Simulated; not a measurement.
The reference is Nb in the bcc (W type) structure (space group Im-3m, No. 229).

```xyz
1
Lattice="-1.6356 1.6356 1.6356 1.6356 -1.6356 1.6356 1.6356 1.6356 -1.6356" Properties=species:S:1:pos:R:3 pbc="T T T"
Nb     0.0000     0.0000     0.0000
```

The other end (x = 1) is Y in the bcc (W type) structure (space group Im-3m, No. 229; the high-temperature phase of Y): 31.37 Å³/atom, gap zero; the ambient phase of Y is hcp.

Level of theory: DFT with PBEsol, PAW potentials and a 420 eV plane-wave cutoff, no spin-orbit coupling.

Before the change:

The volume per atom is 17.50 Å³ and the space group is Im-3m (No. 229).

Perturbation: Y replaces 75.0 % of the Nb, ordered in a cell of 4 atoms (starting symmetry P2/m) and fully relaxed.

Tabulated Pauling electronegativity and covalent radius: Nb 1.60, 1.64 Å; Y 1.22, 1.90 Å.

Starting cell:

```
Y3Nb
1.0
   -1.91076     1.91076     1.91076
    3.82152     3.82152     0.00000
   -1.91076     1.91076    -5.73228
Nb Y
1 3
Direct
  0.00000   0.00000   0.00000
  0.50000   0.00000   0.50000
  0.25000   0.50000   0.75000
  0.75000   0.50000   0.25000
```

Question: What does the calculation give for the volume per atom, mixing energy and space group after the change?

Answer: The volume per atom grows by 8.732 Å³ (17.50 Å³ → 26.24 Å³); the mixing energy comes out as +0.20 eV/atom (to 0.01 eV only: unlike meshes or grids) (against bcc Nb and bcc Y, not the ambient hcp Y); the space group goes from Im-3m (No. 229) to Pmmm (No. 47).

Each cell is one ordered arrangement of few atoms, which overstates ordering effects compared with a random alloy. Stability against distortions was not tested. All final runs are without spin polarisation. Under x(Y) = 0.75, 4 atoms, P2/m the cell changed shape so far that it is another structure.
